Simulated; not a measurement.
## AlSb, response to strain

Base system: AlSb in the zinc blende structure (space group F-43m, No. 216; a = 6.157 Å). Axes: x, y, z lie along the cube axes.

Strains are applied to the cell and any free atomic positions relax; under biaxial strain the out-of-plane vector relaxes too; under stress the whole cell relaxes.

The values are results of an electronic-structure code, PBEsol, PAW, cutoff 420 eV, without spin-orbit coupling, not measurements.

Notes on the quantities. energy relative to the base: free energy F.

| variant | energy relative to the base | smallest direct gap | band gap | gap character | space group |
|---|---|---|---|---|---|
| base | 0 meV/atom | 1.47 eV | 1.14 eV | indirect, Γ → Γ–X (92 % along) | F-43m (No. 216) |
| biaxial strain −2.50 %, plane normal [001], relaxed out of plane | (withheld) | 1.57 eV | 0.92 eV | indirect, Γ → Γ–X (92 % along) | I-4m2 (No. 119) |
| biaxial strain +2.75 %, plane normal [001], relaxed out of plane | (withheld) | 1.09 eV | 0.78 eV | indirect, Γ → Γ–M (86 % along) | I-4m2 (No. 119) |
| biaxial strain −2.44 %, plane normal [110], relaxed out of plane | (withheld) | 1.48 eV | 0.68 eV | indirect, Γ → X | Imm2 (No. 44) |
| biaxial strain +0.45 %, plane normal [110], relaxed out of plane | +0.4 meV/atom | 1.39 eV | 1.11 eV | indirect, Γ → Γ–T (92 % along) | Imm2 (No. 44) |
| isotropic strain −4.51 % | +105 meV/atom | 2.60 eV | 0.87 eV | – | F-43m (No. 216) |
| isotropic strain +0.54 % | +1.2 meV/atom | 1.35 eV | 1.17 eV | indirect, Γ → Γ–X (92 % along) | F-43m (No. 216) |
| tensor shear ε_xy = −1.33 % | +2.4 meV/atom | (withheld) | 0.95 eV | indirect, Γ → X | Imm2 (No. 44) |
| uniaxial stress, 3 GPa tension along x | +13 meV/atom | 1.18 eV | 0.92 eV | indirect, Γ → Γ–X (85 % along) | I-4m2 (No. 119) |
| tensor shear ε_xz = +1.95 % | +5.1 meV/atom | 1.26 eV | 0.83 eV | indirect, Γ → X | Imm2 (No. 44) |

Complete the table.


- biaxial strain −2.50 %, plane normal [001], relaxed out of plane, energy relative to the base: +9.7 meV/atom
- biaxial strain +2.75 %, plane normal [001], relaxed out of plane, energy relative to the base: +10 meV/atom
- biaxial strain −2.44 %, plane normal [110], relaxed out of plane, energy relative to the base: +12 meV/atom
- tensor shear ε_xy = −1.33 %, smallest direct gap: 1.34 eV

A biaxial case was relaxed in a doubled cell and then solved in the primitive one. With Sb present, leaving out spin-orbit coupling can change the band edges. Stability under load was not tested beyond the relaxation. k-point labels follow each cell's own Brillouin zone.
